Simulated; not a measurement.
Data:

```yaml
crystal:
  lattice:
    - [0.04112, 2.40463, 2.40463]
    - [2.40463, 0.04112, 2.40463]
    - [2.44575, 2.44575, 0.00000]
  atoms:
    - { symbol: B, position: [0.00145, 0.00145, 0.99855] }
    - { symbol: As, position: [0.24855, 0.24855, 0.25145] }
```

No spin polarisation.

Method: PBE, no SOC. Γ-centred 12×12×12 mesh, Fermi–Dirac width 0.05 eV.

### Question
What smallest direct gap does the calculation give?

### Answer
2.87 eV.

### Question
Predict the band gap.

### Answer
0.97 eV.

The cells carry an imposed strain or load. Whether these cells are dynamically stable was not tested. The cell was made from BAs in the zinc blende structure (space group F-43m, No. 216) by this change: tensor shear ε_xy = +1.71 %.
